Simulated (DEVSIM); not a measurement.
System: double heterostructure, Ge between p- and n-type Si, at 350 K.

| layer (left to right) | material | thickness (μm) | Nd (cm⁻³) | Na (cm⁻³) | τn (s) | τp (s) |
|---|---|---|---|---|---|---|
| 1 | Si | 0.310 | - | 1.8e18 | 1e-5 | 1e-5 |
| 2 | Ge | 0.0520 | 3.2e15 | - | 1e-5 | 1e-5 |
| 3 | Si | 0.370 | 1.6e17 | - | 1e-5 | 1e-5 |

Left contact: ohmic. Right contact: ohmic. Voltage is applied to the left contact. Recombination: SRH at mid-gap, radiative. Mobility is constant in doping. Where it depends on doping, it is μmin + (μ − μmin)/(1 + (N/Nref)^α).

The device is made up for the run: typed textbook-type constants, with dimensions and the other settings drawn at random. Values at 300 K; Nc and Nv go as T^1.5, mobilities as T to minus their exponent, the gap by Varshni's rule with the affinity fixed. The table also holds parameters that only a changed run uses.

```tsv
parameter	Si	Ge
gap (eV)	1.124	0.664
affinity (eV)	4.05	4
permittivity	11.7	16
Nc (cm⁻³)	2.86e19	1.04e19
Nv (cm⁻³)	3.1e19	6e18
μn (cm²/Vs)	1417	3900
μp (cm²/Vs)	470	1900
μn,min	52	150
μp,min	45	100
Nref,n	9.7e16	2.6e17
Nref,p	2.2e17	4e17
αn	0.68	0.56
αp	0.72	0.6
T exponent of μn	2.3	1.66
T exponent of μp	2.2	2.33
B (cm³/s)	4.7e-15	6.4e-14
Cn (cm⁶/s)	2.8e-31	1e-31
Cp (cm⁶/s)	9.9e-32	1e-31
Varshni α (eV/K)	0.000473	0.000477
Varshni β (K)	636	235
```

DEVSIM, 1D drift-diffusion, Boltzmann statistics, complete ionisation; no tunnelling, impact ionisation, image-force lowering or self-heating. Band offsets follow the typed affinities; no thermionic-emission limit at abrupt steps, no polarisation charge.

Base results: dark forward voltage at 1 A/cm² (V) 0.507; potential step across the device at zero bias (V) 0.855; dark forward voltage at 100 A/cm² (V) 0.656.

**Question.** What follows from this one change: temperature 350 → 500 K?

**Answer.** dark forward voltage at 1 A/cm² 0.507 → 0.176 V; potential step across the device at zero bias 0.855 → 0.653 V; dark forward voltage at 100 A/cm² 0.656 → 0.380 V.

**Question.** What follows from this one change: doping-dependent mobility in place of the constant one?

**Answer.** dark forward voltage at 1 A/cm² 0.507 → 0.527 V; potential step across the device at zero bias little changed (0.855 V); dark forward voltage at 100 A/cm² 0.656 → 0.687 V.

**Question.** What follows from this one change: Auger recombination switched on?

**Answer.** dark forward voltage at 1 A/cm² 0.507 → 0.501 V; potential step across the device at zero bias little changed (0.855 V); dark forward voltage at 100 A/cm² 0.656 → 0.632 V.
